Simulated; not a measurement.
**Mo₂N (I4₁/amd, No. 141, 6 atoms in the cell; start mp-27953): properties by level of theory**

```json
[
 {"level (code)": "PBE-D3(BJ)", "lattice constant a (Å)": "4.225", "lattice parameter c (Å)": "7.932", "cohesive energy (eV/atom)": "6.79"},
 {"level (code)": "r²SCAN", "lattice constant a (Å)": "4.255", "lattice parameter c (Å)": "7.926", "cohesive energy (eV/atom)": "5.67"},
 {"level (code)": "r²SCAN+rVV10", "lattice constant a (Å)": "4.247", "lattice parameter c (Å)": "7.906", "cohesive energy (eV/atom)": "5.97"}
]
```

Caveats: the relaxation could not lower the start's symmetry, so the cell can be a saddle point above a distorted one (PBE-D3(BJ), r²SCAN, r²SCAN+rVV10). The program's density-functional and Hartree–Fock values are scalar-relativistic unless marked +SOC, with PAW data made under PBE.

The crystal itself was run without spin with PBE-D3(BJ), r²SCAN, r²SCAN+rVV10; a magnetic state was not tried in these runs.

Free atoms are spin-polarised, in the lowest state found; at levels without +SOC their spin–orbit coupling is left out.

A start named mp-… is a Materials Project structure, which need not be a measured phase.

The program is a quantum-chemistry and plane-wave code.
